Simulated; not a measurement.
# A computed series for KNbO3: pressure series

Start from KNbO$_{3}$ in the cubic perovskite structure (space group Pm-3m, No. 221; a = 4.026 Å).

Cell and atoms are relaxed at each pressure.

Calculations: PBE (PAW; 420 eV plane waves; no SOC).

```
pressure (GPa)  volume per atom (Å³/atom)
--------------  -------------------------
-2                                 13.209
-1                                 13.131
0                                  13.055
0.9                                     ?
2.1                                12.904
4.5                                12.743
15                                 12.142
22.5                               11.790
30                                 11.484
```

Task: Fit the third-order Birch–Murnaghan form P(V) = (3B₀/2)[(V₀/V)^(7/3) − (V₀/V)^(5/3)]·[1 + (3/4)(B₀′ − 4)((V₀/V)^(2/3) − 1)] (squares taken in P) to the rows shown and predict the withheld row.

Result: Least squares on the printed values gives V₀ = 13.055 Å³/atom, B₀ = 176 GPa, B₀′ = 4.4; this predicts 12.990 Å³/atom, and the run gives 12.989 Å³/atom, in agreement.

Load acts through the strain it causes; cell and atoms are relaxed under it. No phonon test of stability was made. Competing high-pressure phases were not computed. Many cubic perovskites are stable only at high temperature; tilts and polar distortions were not tested. This is not the structure that KNbO3 has at room temperature and ambient pressure.
